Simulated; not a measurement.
Start from CdS in the wurtzite structure (space group P6_3mc, No. 186; a = 4.1962 Å, c = 6.8295 Å). Axes: x lies along a and z along c of the hexagonal cell.

The values are results of Kohn–Sham DFT with the PBE functional, run with PAW and 420 eV plane waves, no SOC, not measurements.

Base values:

| Quantity | Result |
|---|---|
| Valence-band top at Γ | 0.00, 0.00, -0.04 eV |
| Shortest interatomic distance | 2.565 Å |

It is then changed as follows: a free-standing slab of 3 layers (12 atoms, 4 a layer) is cut normal to the y axis, with 15 Å of vacuum and the in-plane cell held at bulk.

### Question
How does this affect the change of the spacing d23 from its bulk value of 2.423 Å?

### Answer
The change of the spacing d23 from its bulk value of 2.423 Å comes out as +2.8 %.

### Question
How does this affect the valence-band top at Γ?

### Answer
The valence-band top at Γ (three highest levels, from the VBM) goes from 0.00, 0.00, -0.04 eV to 0.00, -0.14, -0.24 eV.

### Question
Estimate the effect on the shortest interatomic distance.

### Answer
The shortest interatomic distance drops by 0.132 Å, from 2.565 Å to 2.433 Å.

### Question
Predict the new change of the spacing d12 from its bulk value of 1.211 Å.

### Answer
The change of the spacing d12 from its bulk value of 1.211 Å is -20.4 %.

### Question
How does this affect the excess energy per area of both faces?

### Answer
The excess energy per area of both faces (slab less bulk energy over the cell's area: twice a surface energy) is 0.64 J/m².

The excess energy carries the mismatch between the slab's and the bulk's meshes. The levels and masses belong to the bands next to the band gap. No phonon test of stability was made.
